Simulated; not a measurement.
PbI2 (P3m1, No. 156, 15 atoms in the cell; start mp-567199), treated with HSE06 (PAW).

Run with plane-wave cutoff 500 eV, 6×6×1 k mesh (along the axes of the cell as run), gaussian smearing 0.02 eV, scalar-relativistic PAW data made under PBE.

Cell (relaxed with PBEsol):

```cif
data_I10Pb5
_chemical_formula_sum 'Pb5 I10'
_space_group_name_H-M_alt 'P 1'
_space_group_IT_number 1
_cell_length_a 4.54097
_cell_length_b 4.54097
_cell_length_c 35.41712
_cell_angle_alpha 90.000
_cell_angle_beta 90.000
_cell_angle_gamma 120.000
loop_
_space_group_symop_operation_xyz
  'x, y, z'
loop_
_atom_site_label
_atom_site_type_symbol
_atom_site_fract_x
_atom_site_fract_y
_atom_site_fract_z
_atom_site_occupancy
Pb1 Pb 0.00000 0.00000 0.85299 1
Pb2 Pb 0.33333 0.66667 0.45287 1
Pb3 Pb 0.33333 0.66667 0.65264 1
Pb4 Pb 0.33333 0.66667 0.25312 1
Pb5 Pb 0.33333 0.66667 0.05338 1
I1 I 0.66667 0.33333 0.10597 1
I2 I 0.66667 0.33333 0.70520 1
I3 I 0.00000 0.00000 0.20054 1
I4 I 0.33333 0.66667 0.80041 1
I5 I 0.66667 0.33333 0.50545 1
I6 I 0.00000 0.00000 0.00081 1
I7 I 0.66667 0.33333 0.30570 1
I8 I 0.66667 0.33333 0.90557 1
I9 I 0.00000 0.00000 0.40029 1
I10 I 0.00000 0.00000 0.60004 1
```

Problem. What does this level give for the band gap?

Solution. 
* **band gap**: 3.02 eV (on the SCF k mesh)

Note: cell and atoms aren't relaxed at this level (largest force component 0.06 eV/Å, pressure 1.2 GPa).

Spin–orbit coupling is not included; with these elements it can move the gap by several tenths of an eV or more.

Computed values are for the static lattice.

The result took roughly 60 core-minutes.

A start named mp-… is a Materials Project structure, which need not be a measured phase.
